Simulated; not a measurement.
F on the 1x1 (101) surface of anatase TiO2 (cut with top plane O), one in a 2x1 cell, started at the site 'over Ti at depth 1.4 Å'

Host crystal: anatase TiO2, with a band gap (PBE, scalar-relativistic without spin-orbit coupling).

Level of theory: r2SCAN, at the PBE geometry and the start's symmetry (plane waves to 500 eV, PAW).

Set-up: 37 atoms, 9.4 Å thick at the start under the adsorbate (thin: gaps and levels are the slab's own); mesh 3x4x1; 0.01 eV smearing; dipole correction on; single point; no symmetry held, on the structure that PBE left; spin-polarised, ending with about 1.0 μB a cell, a value that depends on the mesh; orders that need a larger cell were not tried, no spin-orbit, no U, no dispersion correction. The slab shows no gap over 0.04 eV on its mesh. The program's check for a lower electronic state was not made. At the end it is bonded to Ti. In PBE it is, or lies within 0.03 eV of, the lowest of the starts that converged; the order may differ at this level.

- adsorption energy against ½ F2(g) at the same level: -0.77 eV
- work function of the top face: 8.94 eV
- change of the step from the bottom to the top vacuum level, against the clean slab: 1.19 eV
- height of the binding atom over the mean of the host atoms within 0.3 Å of the top one: 1.202 Å
- nearest host atoms of the binding atom: Ti at 1.77 Å, O at 2.73 Å, O at 2.73 Å
- note: in the relaxation the adsorbate left its starting site by 2.5 Å
- cost: very roughly 13 core-minutes

A negative adsorption energy means that the adsorbate is more stable on the surface than in its reference.
